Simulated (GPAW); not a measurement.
**A series of runs on C (P-1, 2 atoms in the cell)**

```
CELL_PARAMETERS angstrom
      2.18163     0.00000     0.00000
     -1.09082     1.88935     0.00000
      0.00000     0.00000     3.54209
ATOMIC_POSITIONS crystal
  C  0.30803 0.63514 0.24424
  C  0.69197 0.36486 0.75575
```

Base run A: GPAW 25.7.0 with PBE, GPAW PAW datasets PBE (gpaw-data 1.0.1), self-consistent single point.

Its settings: mode = pw; ecut = 900 eV; xc = PBE; kpts = 10 10 6; mesh shift (steps) = 0 0 0; occupations.name = fermi-dirac; occupations.width = 0.1 eV; nbands = -10; symmetry.symmorphic = false; symmetry.tolerance = 0.0005; maxiter = 100.

The starting cell was generated: these elements placed on a structure prototype, without a prior relaxation; it need not be a known phase or ordering of this composition. Its atoms were displaced at random from the sites of space group no. 194.

ΔF is the free energy per atom less that of run A. 

```csv
run,"kpts, occupations.width",ΔF (meV/atom),largest force (eV/Å),TS (meV/atom),k-points
A,"10 10 6, 0.1 eV",0.00,0.715,12.0,304
B,"9 9 5, 0.03 eV",14.4,0.615,1.3,203
C,"9 9 5, 0.3 eV",-40.1,0.631,108.7,203
D,"12 12 6, 0.03 eV",10.1,0.625,1.0,436
E,"12 12 6, 0.3 eV",-41.3,0.631,106.5,436
F,"14 14 8, 0.03 eV",21.3,0.668,1.2,788
G,"14 14 8, 0.1 eV",14.8,0.656,14.0,788
H,"14 14 8, 0.3 eV",-36.6,0.642,112.3,788
I,"16 16 9, 0.03 eV",8.9,0.677,0.9,1154
J,"16 16 9, 0.3 eV",-40.5,0.649,105.8,1154
```

Run J against A: The free energy falls by 40.5 meV/atom and the largest force goes from 0.715 to 0.649 eV/Å.

Run D against A: The free energy goes up by 10.1 meV/atom and the largest force goes from 0.715 to 0.625 eV/Å.

Run E against A: The free energy drops by 41.3 meV/atom and the largest force goes from 0.715 to 0.631 eV/Å.
